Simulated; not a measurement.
Defect: interstitial H in Nb2O5 (C2/c), charge state +1. All values below come from PBE, PAW (plane waves to 420 eV).

112-site cell at the relaxed PBE lattice, the Γ point alone, smearing 0.01 eV, spin-restricted, no finite-size correction. Energies are static. The charge state is imposed; whether it is stable for some Fermi level was not computed. Sites that were not tried may lie lower. The start lies 0.083 eV above the lowest site run (PBE).

Barriers: single points on a 2×2×2 k-point mesh shifted by half a step at the bands' geometries.

Relaxed starting cell (atoms counted from 1):

```xyz
113
Lattice="12.8800 0.0000 0.0787 0.0000 9.8913 0.0000 -2.7426 0.0000 10.9468" Properties=species:S:1:pos:R:3 pbc="T T T"
Nb     4.2807     3.6669     1.3539
Nb     2.9179     3.6687     6.8463
Nb     4.2979     8.6054     1.3771
Nb     2.9163     8.6179     6.8430
Nb     0.7792     3.7472     4.1351
Nb    -0.5574     3.7793     9.5957
Nb     0.7504     8.6259     4.1736
Nb    -0.5837     8.6754     9.6048
Nb     1.4680     1.0804     1.5828
Nb     0.1023     1.2001     6.8685
Nb     1.4672     6.1278     1.3945
Nb     0.0873     6.1232     6.8824
Nb     3.6415     1.2865     4.1153
Nb     2.2249     1.2615     9.5812
Nb     3.5988     6.2107     4.1037
Nb     2.2527     6.2343     9.5722
O      2.4297     4.5671     0.6976
O      1.0867     4.6107     6.1941
O      2.4370     9.5347     0.7508
O      1.0904     9.5550     6.1867
O      2.6094     2.7988     4.7820
O      1.2002     2.7968    10.2649
O      2.6058     7.7465     4.7918
O      1.2357     7.7549    10.2651
O      3.2618     2.1323     2.0277
O      1.9171     2.1401     7.5304
O      3.2876     7.0770     2.0456
O      1.9189     7.0884     7.5277
O      1.7535     0.3312     3.4381
O      0.3967     0.3248     8.9321
O      1.7723     5.2771     3.4509
O      0.3990     5.2993     8.9013
O     -1.0276     4.3936     4.1065
O     -2.3925     4.3753     9.5797
O     -1.0271     9.3348     4.1029
O     -2.3930     9.3642     9.5907
O     -0.3156     0.5680     1.3483
O     -1.7112     0.5602     6.8423
O     -0.3435     5.5046     1.3710
O     -1.7160     5.4970     6.8414
O      0.0941     2.2270     5.3866
O     -1.3790     2.1096    10.7689
O      0.0755     7.1582     5.3836
O     -1.2808     7.1569    10.8613
O      4.9587     0.2399     0.1214
O      3.6095     0.2470     5.5841
O      4.9551     5.1869     0.0986
O      3.6029     5.1814     5.5831
O      4.2789     4.6928     2.8368
O      2.9187     4.7054     8.3246
O      4.2830     9.6503     2.8540
O      2.9144     9.6471     8.3280
O      0.7681     2.7259     2.6443
O     -0.5919     2.7268     8.1309
O      0.7708     7.6550     2.6598
O     -0.6057     7.6644     8.1193
Nb    10.6852     1.2289     1.4143
Nb     9.3585     1.2047     6.8982
Nb    10.7224     6.1510     1.4220
Nb     9.3452     6.1528     6.8942
Nb     7.2477     1.2699     4.1849
Nb     5.8495     1.2746     9.6495
Nb     7.2189     6.2232     4.1885
Nb     5.8660     6.2233     9.6546
Nb     7.8981     3.6903     1.4546
Nb     6.5361     3.6712     6.9201
Nb     7.9132     8.6214     1.4437
Nb     6.5384     8.6257     6.9189
Nb    10.0368     3.7580     4.1646
Nb     8.6662     3.7631     9.6194
Nb    10.0349     8.6872     4.1569
Nb     8.6728     8.6969     9.6305
O      8.9142     2.1423     0.7724
O      7.5400     2.1436     6.2478
O      8.9062     7.0900     0.7669
O      7.5350     7.0852     6.2369
O      9.0476     0.3384     4.8358
O      7.6733     0.3349    10.2990
O      9.0474     5.2866     4.8400
O      7.6751     5.2882    10.3132
O      9.7351     4.6158     2.1012
O      8.3659     4.6111     7.5805
O      9.7369     9.5697     2.0941
O      8.3636     9.5610     7.5690
O      8.2280     2.8082     3.5018
O      6.8471     2.8085     8.9749
O      8.2171     7.7556     3.5049
O      6.8502     7.7557     8.9731
O      5.4282     1.9343     4.1562
O      4.0307     1.9124     9.6253
O      5.4080     6.8598     4.1404
O      4.0481     6.8745     9.6311
O      6.0917     3.0278     1.4022
O      4.7252     3.0242     6.8854
O      6.1015     7.9680     1.4155
O      4.7270     7.9775     6.8834
O      6.5339     4.7025     5.4402
O      5.1598     4.7027    10.9142
O      6.5335     9.6475     5.4346
O      5.1604     9.6487    10.9103
O     11.4262     2.7146     0.1492
O     10.0472     2.7275     5.6438
O     11.4210     7.6722     0.1653
O     10.0519     7.6713     5.6422
O     10.7381     2.2236     2.9043
O      9.3836     2.2103     8.4024
O     10.7309     7.1778     2.9043
O      9.3656     7.1760     8.3771
O      7.2229     0.2517     2.6989
O      5.8412     0.2518     8.1673
O      7.2168     5.1904     2.7034
O      5.8493     5.1944     8.1760
H     -2.0591     1.6852    10.2040
```
Cell charge +1.

End state 1 differs by these moves (Å; atoms that move under 0.08 Å are left out):

| atom | element | Δx | Δy | Δz |
|---|---|---|---|---|
| 7 | Nb | 0.03 | 0.06 | -0.04 |
| 9 | Nb | -0.01 | 0.12 | -0.19 |
| 42 | O | 0.07 | 0.10 | 0.06 |
| 58 | Nb | -0.01 | -0.12 | -0.19 |
| 71 | Nb | 0.03 | -0.06 | -0.04 |
| 106 | O | 0.07 | -0.10 | 0.06 |
| 113 | H | -0.68 | 0.00 | -1.25 |

Estimate the forward and backward barriers to end state 1 that PBE, PAW returns for this input.

forward 0.73 eV, backward 0.73 eV; at the saddle point atom 113 has neighbours 2 O at 1.27 Å. The saddle point's order was not checked, and it lies on a symmetry element of the cell, where a band can be held.
